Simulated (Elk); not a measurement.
# Elk on Ag₂O (P-3m1, 3 atoms in the cell)

The first run did not converge. Several remedies were tried. Method: DFT, PBEsol, all-electron FP-LAPW, Elk's shipped species files, default APW+lo basis.

Input:

```
tasks
  0

xctype
  22

stype
  0

swidth
  0.00367493

maxscl
  100

scale
  6.076357984

avec
    1.0000000000   -0.0000000123    0.0000000000
   -0.4999999894    0.8660254099    0.0000000000
    0.0000000000    0.0000000000    1.5514216385

sppath
  './'

atoms
  2
  'Ag.in'
  2
  0.6666666667  0.3333333333  0.2873800000    0.0 0.0 0.0
  0.3333333333  0.6666666667  0.7126200000    0.0 0.0 0.0
  'O.in'
  1
  0.0000000000  0.0000000000  0.0000000000    0.0 0.0 0.0

ngridk
  14 14 8
```

The program printed (abridged):

```
│ Self-consistent loop started │
│ Loop number : 1 │
 total energy                :     -10691.4983869
│ Loop number : 2 │
 total energy                :     -10692.3301711
RMS change in Kohn-Sham potential (target) :    1.132935326     (  0.1000000000E-05)
Absolute change in total energy (target)   :   0.8317842438     (  0.1000000000E-03)
│ Loop number : 3 │
 total energy                :     -10691.9242103
RMS change in Kohn-Sham potential (target) :    1.121150403     (  0.1000000000E-05)
Absolute change in total energy (target)   :   0.1980147271     (  0.1000000000E-03)
│ Loop number : 4 │
 total energy                :     -10696.9126078
RMS change in Kohn-Sham potential (target) :   0.6620600616     (  0.1000000000E-05)
   [... lines left out ...]
│ Loop number : 97 │
 total energy                :     -10700.7977391
RMS change in Kohn-Sham potential (target) :   0.3981433324E-01 (  0.1000000000E-05)
Absolute change in total energy (target)   :   0.5194723623     (  0.1000000000E-03)
│ Loop number : 98 │
 total energy                :     -10702.0412708
RMS change in Kohn-Sham potential (target) :   0.2678827123E-01 (  0.1000000000E-05)
Absolute change in total energy (target)   :    1.113663576     (  0.1000000000E-03)
│ Loop number : 99 │
 total energy                :     -10693.9967288
RMS change in Kohn-Sham potential (target) :   0.1105145631     (  0.1000000000E-05)
Absolute change in total energy (target)   :    7.766126125     (  0.1000000000E-03)
│ Loop number : 100 │
Reached self-consistent loops maximum

Energies :
 Fermi                       :     0.144955050907
 total energy                :     -10713.2039845

Density of states at Fermi energy :    63.37678817
 (states/Hartree/unit cell)

Estimated indirect band gap :   0.2465228735E-04
 from k-point    158 to k-point     82
Estimated direct band gap   :   0.7007926135E-02
 at k-point     41

Charges :
 core                        :    58.00000000
 valence                     :    44.00000000
 interstitial                :    2.789720354
 muffin-tins (core leakage)
  species :    1 (Ag)
   atom    1                 :    45.87858651     (  0.1342517209E-08)
   atom    2                 :    45.87858651     (  0.1342517209E-08)
  species :    2 (O)
   atom    1                 :    7.453106620     (  0.9385756394E-08)
 total in muffin-tins        :    99.21027965
 total calculated charge     :    102.0070796
 total charge                :    102.0000000
 error                       :   0.7079648130E-02

│ Self-consistent loop stopped │
```

Task: Which change of the input, in the mixing or elsewhere, makes it converge?

Result: Of the four changes tried, only mrmtav: default → 1 converged. It isn't a mixing setting: it evens out the muffin-tin radii (Ag from 2.59 to 2.39 bohr, O from 1.79 to 1.99 bohr), and so changes the basis too. The three changes of the mixing didn't help within 100 loops. Other cures may exist.

| change | ending | iterations | energy (eV/atom) | net moment (μB/atom) |
|---|---|---|---|---|
| broydpm: default → 0.2 0.15 | not converged | 100 | – | – |
| mrmtav: default → 1 | converged | 17 | -97095.7964 | – |
| broydpm: default → 0.02 0.15 | not converged | 100 | – | – |
| mixtype: default → 0; beta0: default → 0.1 | not converged | 100 | – | – |

The starting cell comes from a database of computed structures (which also holds hypothetical and non-ambient phases and stackings), without a prior relaxation at this level.
